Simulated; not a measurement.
By PBEsol, the system below comes out a metal.

Number of open channels of spin up (imposed ferromagnetic order) at the Fermi level over the two-dimensional zone of FeCo (Pm-3m, CsCl type, 2 atoms a cell, 11.4 Å³ an atom, -8 GPa at this level), current along the normal of (110), in fractions of the in-plane reciprocal vectors; no spin-orbit coupling.

Computed with PBEsol (plane waves, PAW).

```
|99527755555555555555555555577259|
|95222225555555555555555555222225|
|92222222555555555555555552222222|
|72222222225055555555505222222222|
|52222222222505555555052222222222|
|52222222222250555550522222222222|
|55222222222225555555222222222225|
|55222222222225555555222222222225|
|55222222222222555552222222222225|
|55222222222222252522222222222225|
|55222222222222222222222222222225|
|55222222222222222222222222222225|
|55222222222222222222222222222225|
|55222222222222252522222222222225|
|55222222222222555552222222222225|
|55222222222225555555222222222225|
|55222222222225555555222222222225|
|52222222222250555550522222222222|
|52222222222505555555052222222222|
|72222222225055555555505222222222|
|92222222555555555555555552222222|
|95222225555555555555555555222225|
|99527755555555555555555555577259|
|99995555555555555555555555555999|
```
Scale: ten equal steps from 0 (start of '0') to 4 (end of '9'), in the order '0123456789'; x runs from -0.500 to 0.469, y from -0.500 (bottom) to 0.458 (top).

Question: The cell's area is 11.40 Å². Estimate the mean number of channels and the conductance per area of one spin.

Answer: Mean 1.44 channels, 2 % of the zone closed; G/A = 3.874 × 10⁻⁵ S × 1.44 / 11.40 Å² = 0.49 × 10¹⁵ S/m².
